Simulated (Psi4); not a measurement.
Psi4 1.11, TPSS/def2-svp: La(F)2(Cp) ([F][La+][F].c1cc[cH-]c1), 13 atoms. The geometry is a generated start, not checked to be a minimum at this level.

```
Item                                                  Value
--------------------------  -------------------------------
task                                                 energy
method                                                 tpss
basis                                              def2-svp
memory                                                 3 GB
maxiter                                                 100
keys of the molecule block                      symmetry c1
scf_type                                       df (default)
e_convergence                               1e-06 (default)
d_convergence                               1e-06 (default)
dft_radial_points                              75 (default)
dft_spherical_points                          302 (default)
effective core potentials   those of the basis set, past Kr
basis functions                                         155
grid points                                          275383
```

```xyz
13

La    -1.1869     0.4575     1.0726
F     -2.6614    -0.7127     1.6615
F     -1.2828     2.2533     1.8772
C      0.5843     0.9742    -0.7597
C     -0.3065     0.0201    -1.3288
C     -0.1423    -1.2078    -0.6277
C      0.8384    -1.0087     0.3843
C      1.2894     0.3403     0.2993
H      0.8145     1.9498    -1.1708
H     -0.8462     0.1404    -2.2616
H     -0.5597    -2.1635    -0.9212
H      1.3105    -1.7961     0.9603
H      2.1488     0.7531     0.8148
```

Charge 0 and multiplicity 1 are set for this test and not shown to be the ground state.

With the defaults (diis = true, scf_initial_accelerator = adiis, damping_percentage = 0, guess = auto, which took SAD, diis_max_vecs = 10, level_shift = 0, level_shift_cutoff = 0.01) it converges in 11 SCF iterations. One run each on 2 threads, with these changes:
- guess = sap
- diis = false, scf_initial_accelerator = none, damping_percentage = 60
- level_shift = 0.5, level_shift_cutoff = 0.001
- guess = gwh
- guess = core
- guess = modhuckel
- damping_percentage = 20
- guess = sapgau
- diis_max_vecs = 3

### Question
Which runs fail or end elsewhere than the default run?

### Answer
No convergence: diis = false, scf_initial_accelerator = none, damping_percentage = 60 (the run ends without SCF convergence in 100 iterations). The rest reach the solution of the defaults.

| setting | SCF iterations | end |
|---|---|---|
| level_shift = 0.5, level_shift_cutoff = 0.001 | 9 | same solution |
| the defaults | 11 | same solution |
| guess = modhuckel | 12 | same solution |
| guess = sap | 13 | same solution |
| guess = gwh | 13 | same solution |
| guess = sapgau | 16 | same solution |
| diis_max_vecs = 3 | 16 | same solution |
| guess = core | 17 | same solution |
| damping_percentage = 20 | 19 | same solution |
| diis = false, scf_initial_accelerator = none, damping_percentage = 60 | 100 | no convergence |

1 further run of the study ended by our limits or in an error and is left out.
